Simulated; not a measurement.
The slab is C(100) 2x1 dimer surface, 2 rows of 3 dimers, 6 layers, bottom layer H-capped and fixed; cell 10.1 x 7.5 Å; about 4 Å thick over the host's atoms, 24 atoms held. Computed with PBE-D3(BJ) (plane waves to 420 eV, PAW). k mesh 1 x 2 x 1. The slab states were run without spin polarisation. Results hold for this slab, coverage and mesh. Energies are static: no zero-point or thermal part. Each state was relaxed from one prepared geometry.

One B2H6 a cell is brought to C(100)-2x1. Relaxed result near the molecule:

```
atom    x (Å)  y (Å)   z (Å)
-----  ------  -----  ------
C(28)  11.256  5.659   6.275
C(57)   7.612  3.144   6.280
C(71)   7.608  5.659   6.275
B(a0)   7.972  4.077   9.906
B(a1)   9.469  4.672   9.218
H(a2)   8.826  5.000  10.320
H(a3)   8.629  3.744   8.807
H(a4)   6.946  4.602   9.590
H(a5)   8.005  3.156  10.667
H(a6)   9.424  5.591   8.449
H(a7)  10.509  4.160   9.508
```

Q: What is the adsorption energy against the free B2H6 and the slab before, and how much of it is dispersion?

A: -0.21 eV (negative: bound); the D3 term gives -0.24 eV of it. Its closest contacts to the rest of the cell: H(a3)...C(57) 2.79 Å, H(a6)...C(71) 2.83 Å, H(a6)...C(28) 2.84 Å.
